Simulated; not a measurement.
**BaHCl: pressure series**

The reference is BaHCl (space group P4/nmm, No. 129).

```cif
data_H2Ba2Cl2
_chemical_formula_sum 'Ba2 H2 Cl2'
_space_group_name_H-M_alt 'P 1'
_space_group_IT_number 1
_cell_length_a 4.41819
_cell_length_b 4.41819
_cell_length_c 7.26748
_cell_angle_alpha 90.000
_cell_angle_beta 90.000
_cell_angle_gamma 90.000
loop_
_space_group_symop_operation_xyz
  'x, y, z'
loop_
_atom_site_label
_atom_site_type_symbol
_atom_site_fract_x
_atom_site_fract_y
_atom_site_fract_z
_atom_site_occupancy
Ba1 Ba 0.00000 0.50000 0.79335 1
Ba2 Ba 0.50000 0.00000 0.20665 1
H1 H 0.50000 0.50000 0.00000 1
H2 H 0.00000 0.00000 0.00000 1
Cl1 Cl 0.50000 0.00000 0.65478 1
Cl2 Cl 0.00000 0.50000 0.34522 1
```

Cell and atoms are relaxed at each pressure.

Level of theory: PBE, PAW, 420 eV (without spin-orbit coupling).

Candidates:
(a) pressure −2 GPa
(b) pressure 15 GPa
(c) pressure 3 GPa
(d) pressure 75 GPa

For the base:

```
Property    Value
--------  -------
Band gap  3.46 eV
```

**Question.** Order them by band gap, highest first.

**Answer.** (a) pressure −2 GPa (3.66 eV), (c) pressure 3 GPa (3.19 eV), (b) pressure 15 GPa (2.35 eV), (d) pressure 75 GPa (zero)

Load acts through the strain it causes; cell and atoms are relaxed under it. No phonon test of stability was made. Competing high-pressure phases were not computed. All final runs are without spin polarisation. Gaps under 0.05 eV, about the width of the smearing, are given as zero. A zero or small gap of BaHCl under pressure 75 GPa can be the functional's error rather than a property of the material.
